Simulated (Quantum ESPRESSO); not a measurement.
A self-consistent single point of HgTe (I-4m2, 2 atoms in the cell) with Quantum ESPRESSO.

Computed with PBEsol, GBRV 1.5 ultrasoft (PBESOL) pseudopotentials (plane waves; Quantum ESPRESSO).

The change in words: lattice scaled by 0.985. Reference geometry:
```
CELL_PARAMETERS angstrom
      3.04561    -3.04561     1.55941
      3.04561     3.04561     1.55941
     -3.04561    -3.04561     1.55941
ATOMIC_POSITIONS crystal
  Hg 0.50000 0.75000 0.25000
  Te 0.00000 0.00000 0.00000
```

Reference input (self-consistent single point, DFT, PBEsol, plane waves, GBRV 1.5 ultrasoft (PBESOL) pseudopotentials): ecutwfc = 40 Ry; ecutrho = 200 Ry; occupations = smearing; smearing = gaussian; degauss = 0.019992 Ry; potentials = {Hg: hg_pbesol_v1.uspp.F.UPF, Te: te_pbesol_v1.uspp.F.UPF}; K_POINTS = automatic 10 10 10 0 0 0; conv_thr = 1e-09 Ry; mixing_beta = 0.5. This run's input differs from it in these lines:

```diff
@@ -10,4 +10,4 @@
   ibrav = 7
-  celldm(1) = 11.5107186676
-  celldm(3) = 0.512019779321
+  celldm(1) = 11.3380581710
+  celldm(3) = 0.512019816522
   nat = 2
@@ -28,3 +28,3 @@
 ATOMIC_POSITIONS {alat}
-Hg    0.0000000000    0.5000000000    0.1280049448
+Hg    0.0000000000    0.5000000000    0.1280049541
 Te    0.0000000000    0.0000000000    0.0000000000
```

Output (repeated stretches shortened):

```
     Self-consistent Calculation

     iteration #  1     ecut=    40.00 Ry     beta= 0.50

     Threshold (ethr) on eigenvalues was too large:
     Diagonalizing with lowered threshold

     total energy              =    -133.94300941 Ry
     estimated scf accuracy    <       0.04460486 Ry

     iteration #  2     ecut=    40.00 Ry     beta= 0.50

     total energy              =    -133.95537385 Ry
     estimated scf accuracy    <       0.01910730 Ry

     iteration #  3     ecut=    40.00 Ry     beta= 0.50

     total energy              =    -133.95864174 Ry
     estimated scf accuracy    <       0.00062424 Ry

   [... 5 blocks of this kind left out ...]

     iteration #  9     ecut=    40.00 Ry     beta= 0.50

     total energy              =    -133.95875453 Ry
     estimated scf accuracy    <          1.7E-09 Ry

     iteration # 10     ecut=    40.00 Ry     beta= 0.50
     End of self-consistent calculation

     Number of k-points >= 100: set verbosity='high' to print the bands.

     the Fermi energy is     8.4663 ev

!    total energy              =    -133.95875453 Ry
     estimated scf accuracy    <          1.7E-11 Ry
     smearing contrib. (-TS)   =      -0.00289082 Ry
     internal energy E=F+TS    =    -133.95586371 Ry

     convergence has been achieved in  10 iterations

     Forces acting on atoms (cartesian axes, Ry/au):

     atom    1 type  1   force =     0.00000000    0.00000000   -0.00000000
     atom    2 type  2   force =    -0.00000000    0.00000000    0.00000000

     Total force =     0.000000     Total SCF correction =     0.000000

          total   stress  (Ry/bohr**3)                   (kbar)     P=      -14.42
  -0.00020651  -0.00000000  -0.00000000          -30.38       -0.00       -0.00
  -0.00000000  -0.00020651   0.00000000           -0.00      -30.38        0.00
  -0.00000000   0.00000000   0.00011893           -0.00        0.00       17.50

   JOB DONE.
```

The run converged in 10 iterations. Against the reference run the free energy drops by 19.3 meV/atom and the pressure goes from -3.31 to -1.44 GPa.

The starting cell comes from a database of computed structures (which also holds hypothetical and non-ambient phases and stackings), without a prior relaxation at this level. For this run, on top of that: lattice scaled by 0.985. The run gives no clean gap (levels at the Fermi energy touch, overlap or are partly filled at this smearing), which alone does not show that the compound is a metal.

Cost on one core of a shared machine: roughly 60 s.
